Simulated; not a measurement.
A computed series for WSi2: response to strain

Take WSi₂ (space group I4/mmm, No. 139; relaxed with 0.1 eV smearing) as the base.

```xyz
3
Lattice="-1.6145 1.6145 3.9349 1.6145 -1.6145 3.9349 1.6145 1.6145 -3.9349" Properties=species:S:1:pos:R:3 pbc="T T T"
W      0.0000     0.0000     0.0000
Si     0.0000     0.0000     2.6326
Si     0.0000     0.0000     5.2372
```

Cartesian axes are those of the cell as printed.

Strains are applied to the cell and any free atomic positions relax; under biaxial strain the out-of-plane vector relaxes too.

Level of theory: PBE, spin-orbit coupling left out.

Candidates:
(a) isotropic strain +2.24 %
(b) tensor shear ε_xy = −1.07 %
(c) biaxial strain +0.51 %, plane normal [001], relaxed out of plane

Notes on the quantities. energy relative to the base: free energy F.

Q: Order them by energy relative to the base, highest first.

A: (a) isotropic strain +2.24 % (+39 meV/atom), (b) tensor shear ε_xy = −1.07 % (+3.9 meV/atom), (c) biaxial strain +0.51 %, plane normal [001], relaxed out of plane (+1.1 meV/atom)

Stability against distortions was not tested. The final runs are not spin-polarised.
